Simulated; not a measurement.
The parent structure is BiRh in the NiAs type structure (space group P6_3/mmc, No. 194; a = 4.113 Å, c = 5.636 Å; relaxed with 0.1 eV smearing). Axes: x lies along a and z along c of the hexagonal cell.

Computed with DFT with PBEsol, PAW potentials and a 420 eV plane-wave cutoff, no SOC.

For the base:

- Shortest interatomic distance: 2.761 Å

The change: uniaxial strain ε_zz = +0.97 %, all other strain components held at zero; the atoms relax in the strained cell.

Q: Predict the new energy relative to the base.

A: The energy rises by 1.3 meV/atom.

Q: What does the calculation give for the shortest interatomic distance after the change?

A: The shortest interatomic distance goes up by 0.007 Å, from 2.761 Å to 2.768 Å.

Whether these cells are dynamically stable was not tested. The final runs are not spin-polarised.
